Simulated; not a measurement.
Worked calculations on one periodic cell of amorphous Si$_{30}$N$_{40}$: Si30N40, 70 atoms, volume 781.4 Å³, made by a melt-quench on the CHGNet potential and relaxed with DFT. N atoms were pushed apart under 1.9 Å during the dynamics, to hinder bonds among them. It is a model cell: composition and starting density were chosen by hand, and all elements were melted together. Cycles of charging were run to anneal it. Level of theory: PBE, scalar-relativistic without spin-orbit coupling (plane waves to 420 eV, PAW). Sampling: a 2×2×2 Γ-centred mesh; Fermi-Dirac width 0.02 eV; no spin polarisation. Its volume was relaxed, its shape was free, and it stands at a mean pressure of 0.1 GPa with stress components up to 0.1 GPa; the relaxation ran on the zone centre alone. Its density went from a set 2.93 to 2.98 g/cm³. The cell is small and was quenched far faster than a real film, so it is one sample of the glass.

Total energies at the same level (extrapolated to zero smearing): the glass cell -34488.784 eV at 0.1 GPa; beta Si3N4, relaxed, -6901.8097 eV for 14 atoms.

How much energy would crystallisation to that phase release at 0 K?

Per atom: -34488.784/70 − (-6901.8097/14) = -492.6969 − (-492.9864) = +0.2895 eV. A formula unit has 7 atoms, so this is 7 × 0.2895 = 2.026 eV, or 196 kJ/mol (1 eV = 96.485 kJ/mol). Read it as an upper bound for a slowly cooled glass; no measured value is set beside it.

Count formal charges (Si +4, N -3). What does the count lead one to expect at the Fermi level, and what does the calculation give?

30 × (+4) + 40 × (-3) = 0. The charges balance, so the anion-derived valence states can be full and a gap can open. On this mesh the highest filled and lowest empty level lie 2.42 eV apart, the PBE gap of this cell, with a localised state at one edge or both.

Four energies for a hole at PBE on the zone centre alone (charged cells in a uniform background, spin-polarised): neutral at the neutral geometry -34488.412 eV; charged at the neutral geometry -34495.730 eV; charged and relaxed -34495.897 eV; neutral at the charged geometry -34487.921 eV.

Find the two relaxation energies and their sum, the reorganisation energy.

On charging: -34495.730 − (-34495.897) = 0.167 eV. On discharging: -34487.921 − (-34488.412) = 0.491 eV. The sum is 0.658 eV. The carrier's level spreads over 4 of the 70 atoms' worth, so it counts as localised, most on one N atom with neighbours Si 1.66 Å, Si 1.70 Å (neutral geometry). The values are uncorrected: the image energy of a point charge in this cell, 2.84 × 14.40 / (2 × 9.2) = 2.2 eV before screening, is screened by electrons alone at the fixed geometry and by ions too after relaxing, and the carrier can be spread before it relaxes, so the charging term can be off by up to that value times 1/ε∞, some tenths of an eV. The discharging term compares two neutral cells and holds no image energy of its own. PBE's self-interaction favours spread-out carriers, so a hybrid can localise more.
